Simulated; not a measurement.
What biaxial strain −1.00 %, plane normal [001], relaxed out of plane does to BP

Consider BP in the zinc blende structure (space group F-43m, No. 216; a = 4.548 Å). Axes: x, y, z lie along the cube axes.

The change: compressive biaxial strain of 1.00 % in the plane normal to [001], as in epitaxy on a mismatched substrate; the out-of-plane cell vector and the atoms relax.

All numbers come from PBE, without spin-orbit coupling. k-mesh 12×12×12 (Γ-centred); smearing 0.05 eV (Fermi–Dirac).

```csv
quantity,base,changed,shift
space group,F-43m (No. 216),I-4m2 (No. 119),–
shortest interatomic distance,1.969 Å,1.959 Å,-0.010 Å
energy relative to the base (free energy F),0 meV/atom,+2.9 meV/atom,+2.9 meV/atom
"pressure (mean of the normal stresses, compression positive)",0.1 kbar,26.3 kbar,+26.30 kbar
band gap,1.25 eV,1.12 eV,-0.13 eV
gap character,–,"indirect, Γ → k = (0.417, 0.417, 0) in the run's primitive reciprocal basis",–
smallest direct gap,3.39 eV,3.34 eV,-0.05 eV
electron mass,"1.3 mₑ along k, 0.23 mₑ across (off the special points)","1.3 mₑ along k, 0.23 mₑ across (off the special points)",–
"valence-band top at Γ (three highest levels, from the VBM)","0.00, 0.00, 0.00 eV","0.00, 0.00, -0.14 eV",–
"valley order (the lowest conduction-band minima on the path, energy above the VBM, named in the base's zone)","a point along ⟨100⟩, about 1.2 Å⁻¹ from Γ 1.25 eV","a point along [010], about 1.1 Å⁻¹ from Γ 1.13 eV; a point along [001], about 1.2 Å⁻¹ from Γ 1.30 eV",–
out-of-plane strain,–,+0.43 %,–
ratio −ε⊥/ε∥,–,0.43,–
```

Effective masses come from finite differences of ±0.01 Å⁻¹. Along k means along the line from Γ to the band edge. No phonon test of stability was made. Labels are those of the standard path for the cell's own space group.
